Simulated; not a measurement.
The reference is MgSe in the rock salt structure (space group Fm-3m, No. 225; a = 5.472 Å). Axes: x, y, z lie along the cube axes.

Method: DFT with r2SCAN, PAW potentials and a 500 eV plane-wave cutoff, no SOC.

For the base:

| Quantity | Value |
|---|---|
| Shortest interatomic distance | 2.736 Å |
| Electron mass | 0.48 mₑ along k, 0.25 mₑ across (at X) |

It is then changed as follows: the cell is compressed by 3.00 % along z with no lateral relaxation; the atoms relax in the strained cell.

Predict the new electron mass.

The electron mass changes from 0.48 mₑ along k, 0.25 mₑ across (at X) to 0.46 mₑ along k, 0.26 mₑ across (at the cubic cell's X point on the z axis, which the strain makes lower than those on x and y).

The levels and masses belong to the bands next to the band gap. Effective masses come from finite differences of ±0.01 Å⁻¹. Along k means along the line from Γ to the band edge. No phonon test of stability was made.
